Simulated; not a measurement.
## (SrHfO3)4/(KTaO3)4 cubic perovskite (001) superlattice on KTaO3 (SrHfO3 held in this type, which need not be the stable form; untilted, as the cell's symmetry holds it, where a distortion can lie lower; ending in P4mm with a mean c/a of 1.04, so no longer cubic)

A (001) superlattice of 4 unit cells of SrHfO3 and 4 of KTaO3 (both in the cubic perovskite type), in-plane lattice that of KTaO3; the cell holds Sr4O24Hf4K4Ta4 (SrHfO3 held in this type, which need not be the stable form; untilted, as the cell's symmetry holds it, where a distortion can lie lower; ending in P4mm with a mean c/a of 1.04, so no longer cubic).

Calculation: PBE (plane waves to 420 eV, PAW). Scalar-relativistic, without spin–orbit coupling; the runs are not spin-polarised. Its k-point mesh 9×9×1, Fermi–Dirac width 0.05 eV.

period: 33.35 Å
in-plane lattice vector: 4.025 Å
strain of bulk SrHfO3 held on this lattice, in plane and along the normal: -3.03 %, then +1.45 %
band offsets: not given, since the middle of a layer isn't like its bulk (the averaged potential bends, or planes rumple or pair)

```yaml
crystal:
  lattice:
    - [4.02460, 0.00000, 0.00000]
    - [0.00000, 4.02460, 0.00000]
    - [0.00000, 0.00000, 33.35418]
  atoms:
    - { symbol: Sr, position: [0.00000, 0.00000, 0.00282] }
    - { symbol: O, position: [0.50000, 0.50000, 0.99468] }
    - { symbol: Hf, position: [0.50000, 0.50000, 0.06423] }
    - { symbol: O, position: [0.50000, 0.00000, 0.05501] }
    - { symbol: O, position: [0.00000, 0.50000, 0.05501] }
    - { symbol: Sr, position: [0.00000, 0.00000, 0.13400] }
    - { symbol: O, position: [0.50000, 0.50000, 0.12410] }
    - { symbol: Hf, position: [0.50000, 0.50000, 0.19367] }
    - { symbol: O, position: [0.50000, 0.00000, 0.18492] }
    - { symbol: O, position: [0.00000, 0.50000, 0.18492] }
    - { symbol: Sr, position: [0.00000, 0.00000, 0.26370] }
    - { symbol: O, position: [0.50000, 0.50000, 0.25366] }
    - { symbol: Hf, position: [0.50000, 0.50000, 0.32326] }
    - { symbol: O, position: [0.50000, 0.00000, 0.31452] }
    - { symbol: O, position: [0.00000, 0.50000, 0.31452] }
    - { symbol: Sr, position: [0.00000, 0.00000, 0.39298] }
    - { symbol: O, position: [0.50000, 0.50000, 0.38325] }
    - { symbol: Hf, position: [0.50000, 0.50000, 0.45218] }
    - { symbol: O, position: [0.50000, 0.00000, 0.44301] }
    - { symbol: O, position: [0.00000, 0.50000, 0.44301] }
    - { symbol: K, position: [0.00000, 0.00000, 0.51366] }
    - { symbol: O, position: [0.50000, 0.50000, 0.51386] }
    - { symbol: Ta, position: [0.50000, 0.50000, 0.57386] }
    - { symbol: O, position: [0.50000, 0.00000, 0.57391] }
    - { symbol: O, position: [0.00000, 0.50000, 0.57391] }
    - { symbol: K, position: [0.00000, 0.00000, 0.63443] }
    - { symbol: O, position: [0.50000, 0.50000, 0.63439] }
    - { symbol: Ta, position: [0.50000, 0.50000, 0.69464] }
    - { symbol: O, position: [0.50000, 0.00000, 0.69471] }
    - { symbol: O, position: [0.00000, 0.50000, 0.69471] }
    - { symbol: K, position: [0.00000, 0.00000, 0.75496] }
    - { symbol: O, position: [0.50000, 0.50000, 0.75505] }
    - { symbol: Ta, position: [0.50000, 0.50000, 0.81536] }
    - { symbol: O, position: [0.50000, 0.00000, 0.81542] }
    - { symbol: O, position: [0.00000, 0.50000, 0.81542] }
    - { symbol: K, position: [0.00000, 0.00000, 0.87531] }
    - { symbol: O, position: [0.50000, 0.50000, 0.87570] }
    - { symbol: Ta, position: [0.50000, 0.50000, 0.93673] }
    - { symbol: O, position: [0.50000, 0.00000, 0.93744] }
    - { symbol: O, position: [0.00000, 0.50000, 0.93744] }
```
